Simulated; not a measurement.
# What biaxial strain −0.50 %, plane normal [001], relaxed out of plane does to TiC

Consider TiC in the rock salt structure (space group Fm-3m, No. 225; a = 4.333 Å; relaxed with 0.1 eV smearing). Axes: x, y, z lie along the cube axes.

One thing is altered: biaxial strain −0.50 %, plane normal [001], relaxed out of plane (Cartesian); in-plane vectors clamped, the third vector and the atoms free.

The values are results of PBE, without spin-orbit coupling, not measurements. k-mesh 23×23×23 (Γ-centred); smearing 0.1 eV (Fermi–Dirac).

The volume per atom falls by 0.08 Å³ to 10.09 Å³ and the space group changes from Fm-3m (No. 225) to I4/mmm (No. 139). The shortest interatomic distance decreases by 1.1 pm to 215.6 pm and the energy increases by 0.9 meV/atom. The pressure (mean of the normal stresses, compression positive) goes from zero to 2.0 GPa and the band gap remains zero. The out-of-plane strain amounts to +0.24 % and the mean in-plane stress (compression positive) comes out as +2.9 GPa.

Final structure (turned so that z lies along the plane normal):

```
TiC
1.0
    3.04863     0.00000     0.00000
    0.00000     3.04863     0.00000
    1.52432    -1.52432     2.17176
Ti C
1 1
Direct
  0.00000   0.00000   0.00000
  0.50000   0.50000   0.00000
```

Cost of the whole job for the changed cell (relaxation, final SCF and bands): roughly 70 core-seconds.

Stability against distortions was not tested. The final runs are not spin-polarised.
